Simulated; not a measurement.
Reference: ZnS (P6_3mc), PBE with spin-orbit coupling, rigid bands (plane waves, PAW); axes and stresses refer to this cell.

```xyz
4
Lattice="3.7821 0.0000 0.0000 -1.8911 3.2754 0.0000 0.0000 0.0000 6.2078" Properties=species:S:1:pos:R:3 pbc="T T T"
Zn     0.0000     2.1836     0.0026
Zn     1.8911     1.0918     3.1065
S      0.0000     2.1836     2.3253
S      1.8911     1.0918     5.4292
```

The Seebeck coefficient, n-type 1e19 cm⁻³ is -110 μV/K and the Seebeck coefficient, p-type 1e19 cm⁻³ comes out as 361 μV/K. The band gap is 2.27 eV.

After one change the values are Seebeck coefficient, n-type 1e19 cm⁻³ -112 μV/K; Seebeck coefficient, p-type 1e19 cm⁻³ 298 μV/K; band gap 2.36 eV. Which change was made?
A. biaxial stress in the c plane of -2 GPa (compression positive)
B. biaxial stress in the c plane of 2 GPa (compression positive)
C. uniaxial stress along c of 4 GPa (compression positive)
D. hydrostatic pressure of -1 GPa (compression positive)

C, uniaxial stress along c of 4 GPa (compression positive)

Seebeck coefficients are for the stated density at 300 K, with one relaxation time for all states and whether or not that doping can be reached. Stresses and pressures are the targets of the relaxation.  The structure type is held under load, also where the real crystal would transform.

ZnS (P6_3mc) is not the form stable at room temperature and pressure; it is a metastable, high-pressure, high- or low-temperature or hypothetical form.
